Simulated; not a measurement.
Consider this model of amorphous Si₃₀N₄₀Na.

```xyz
71
Lattice="9.2974 0.0000 0.0000 0.0000 9.2974 0.0000 0.0000 0.0000 9.2974" Properties=species:S:1:pos:R:3 pbc="T T T"
Si     4.3423     5.6084     6.2732
Si     1.6500     7.8324     0.0620
Si     8.9847     8.8308     1.9094
Si     6.4963     7.0773     5.1561
Si     0.7738     5.8309     2.0622
Si     7.8538     5.6564     7.3938
Si     3.9172     3.7702     3.3907
Si     3.4626     1.0874     2.6787
Si     5.1307     1.7139     5.2915
Si     0.5710     4.2778     7.7967
Si     1.6932     4.8061     5.0126
Si     1.4320     9.1483     4.6482
Si     7.6719     1.7573     3.7200
Si     1.8494     1.9866     0.1383
Si     7.2520     6.6012     0.9335
Si     6.5128     8.0991     8.3251
Si     6.0661     9.1095     2.1765
Si     7.1662     0.4379     6.4744
Si     1.0373     2.9497     2.9637
Si     3.0099     4.8754     0.2490
Si     6.2032     4.1147     5.1940
Si     4.3175     8.5006     4.7338
Si     0.3368     2.1290     5.8845
Si     0.0136     7.1347     4.2602
Si     5.4239     4.3292     0.5180
Si     4.9671     1.3354     9.1493
Si     7.7124     4.7939     2.9365
Si     7.0410     2.7909     7.7067
Si     1.5822     6.9177     6.8333
Si     2.8742     0.4505     7.1255
N      7.2463     8.0539     6.4812
N      9.2892     4.2395     2.2412
N      6.6278     5.4938     6.1437
N      6.0487     0.4099     8.0313
N      2.0883     1.9611     1.9177
N      2.9526     9.0181     3.7127
N      0.0605     2.0149     4.1137
N      0.3068     6.0163     7.5844
N      6.6886     1.0123     4.9208
N      2.6111     5.6510     6.2289
N      1.7439     3.7732     8.9940
N      7.5947     0.6952     2.2805
N      5.9714     2.7790     9.1502
N      4.4138     2.1468     3.7381
N      7.7868     6.3073     4.0602
N      0.7869     3.7627     6.1372
N      5.7669     2.9489     6.3954
N      8.7977     6.9995     1.5927
N      4.6831     0.6861     1.4808
N      8.1326     4.0734     8.0242
N      4.4119     5.1684     8.5502
N      0.2499     8.6626     3.4967
N      7.1167     3.4716     3.8529
N      8.2831     1.6616     6.9817
N      7.0417     6.5191     8.5511
N      2.4297     8.0878     7.8417
N      0.7992     9.1470     0.6190
N      0.8577     7.8011     5.6204
N      4.2198     0.4430     5.9980
N      3.2902     1.3904     8.5305
N      5.6321     8.2137     3.6372
N      2.0565     6.3064     0.8788
N      2.2773     3.7124     3.8626
N      4.7666     7.1520     5.6938
N      6.3331     8.0419     0.8668
N      4.0182     4.2392     1.6374
N      6.6376     5.1474     1.5833
N      1.2178     6.0179     3.7506
N      1.6194     0.9849     6.0119
N      4.6900     4.7177     4.6372
Na     4.1467     6.7265     2.3816
```

Computed with PBE, scalar-relativistic without spin-orbit coupling (plane waves to 420 eV, PAW). In the spin-polarised cell the level spacing at the Fermi energy can part levels of unlike spin.

The cell was made by melting and quenching with the CHGNet potential and then relaxed with DFT. N atoms were pushed apart under 1.9 Å during the dynamics, to hinder bonds among them. The hot cell started wider than the set density and was brought back towards it in steps. It is the lowest in DFT energy of 2 quenches. It is a model cell: composition and starting density were chosen by hand, and all elements were melted together. No dispersion term was used. Its density started from a set value of 2.95 and ended at 2.95 g/cm³. The simulated quench (nominally 380 K/ps over its main leg) is rapid and tends to freeze in more defects than a deposited or slowly cooled glass has. Values belong to this one cell and scatter from quench to quench. The volume was held where the preparation left it, at a PBE pressure of -0.9 GPa (tension). Stress components on the final sampling reach 6.7 GPa. On a 2×2×2 Γ-centred mesh force components of up to 0.18 eV/Å stay, since the relaxation ran on the zone centre alone.

Bonds are counted up to Si-Si 2.60 Å, Si-N 2.12 Å, Si-Na 3.05 Å, N-N 1.70 Å, N-Na 2.84 Å, Na-Na 3.65 Å. Two cations that share two anions don't count as bonded, nor two that share one unless they lie closer than Si-Si 2.38 Å, Si-Na 2.96 Å, Na-Na 3.55 Å.

Task: Give the coordination numbers, mean bond lengths and angles.

Result: 
```yaml
Mean coordination of Si by anions: 3.93 (3 with 3, 26 with 4, 1 with 5); 1 close contacts or bonds to cations besides
Mean coordination of N: 3.02 (2 with 2, 35 with 3, 3 with 4)
Mean coordination of Na by anions: 3.00 (1 with 3); 1 close contacts or bonds to cations besides
Mean Si-N bond: 1.770 Å (spread 0.062 Å, 118 counted)
Mean N-Na bond: 2.552 Å (spread 0.073 Å, 3 counted)
Bond angle at Si: mean 109.1°, spread 15.6°
Bond angle at N: mean 115.4°, spread 15.0°
Bond angle at Na: mean 111.1°, spread 43.1° (the close Si contact counted as a neighbour beside the three N)
```

Task: Which atoms depart from the most common coordination of their element?

Result: With close contacts to cations counted too, Si1 has 3 (N64 1.70 Å, N40 1.73 Å, N70 1.89 Å); Si2 has 3 (N57 1.66 Å, N56 1.73 Å, N62 1.78 Å); Si4 has 5 (N31 1.81 Å, N64 1.81 Å, N45 1.86 Å, N33 1.87 Å, N61 2.08 Å); Si14 has 3 (N35 1.80 Å, N60 1.80 Å, N41 1.84 Å); Si22 has 5 (N64 1.72 Å, N61 1.74 Å, N59 1.77 Å, N36 1.78 Å, Na71 2.95 Å); N51 has 2 (Si20 1.74 Å, Si25 1.82 Å); N57 has 2 (Si2 1.66 Å, Si3 1.73 Å); N61 has 4 (Si22 1.74 Å, Si17 1.77 Å, Si4 2.08 Å, Na71 2.45 Å); N62 has 4 (Si2 1.78 Å, Si5 1.81 Å, Si20 1.83 Å, Na71 2.61 Å); N66 has 4 (Si25 1.80 Å, Si7 1.82 Å, Si20 1.83 Å, Na71 2.60 Å).

Task: List the pairs of like atoms that count as bonded by the rules above.

Result: There are none by these rules.

Task: What Bader charges do the atoms carry, from a run on the zone centre alone?

Result: Means (range): Si +3.02 e (+2.32 to +3.12), N -2.29 e (-2.36 to -2.08), Na +0.86 e (+0.86 to +0.86).
```tsv
atom	charge (e)
Si1	+2.83
Si2	+2.87
Si3	+3.05
Si4	+3.01
Si5	+3.04
Si6	+3.10
Si7	+3.10
Si8	+3.06
Si9	+3.08
Si10	+3.08
Si11	+3.07
Si12	+3.06
Si13	+3.09
Si14	+2.32
Si15	+3.12
Si16	+2.94
Si17	+3.08
Si18	+3.06
Si19	+3.07
Si20	+3.00
Si21	+3.09
Si22	+3.05
Si23	+3.08
Si24	+3.08
Si25	+3.02
Si26	+3.06
Si27	+3.04
Si28	+3.05
Si29	+3.12
Si30	+3.08
N31	-2.24
N32	-2.27
N33	-2.25
N34	-2.23
N35	-2.28
N36	-2.32
N37	-2.31
N38	-2.29
N39	-2.35
N40	-2.32
N41	-2.30
N42	-2.27
N43	-2.27
N44	-2.32
N45	-2.25
N46	-2.32
N47	-2.30
N48	-2.30
N49	-2.31
N50	-2.32
N51	-2.08
N52	-2.34
N53	-2.33
N54	-2.29
N55	-2.33
N56	-2.30
N57	-2.11
N58	-2.32
N59	-2.32
N60	-2.30
N61	-2.22
N62	-2.30
N63	-2.36
N64	-2.28
N65	-2.31
N66	-2.29
N67	-2.34
N68	-2.32
N69	-2.32
N70	-2.30
Na71	+0.86
```
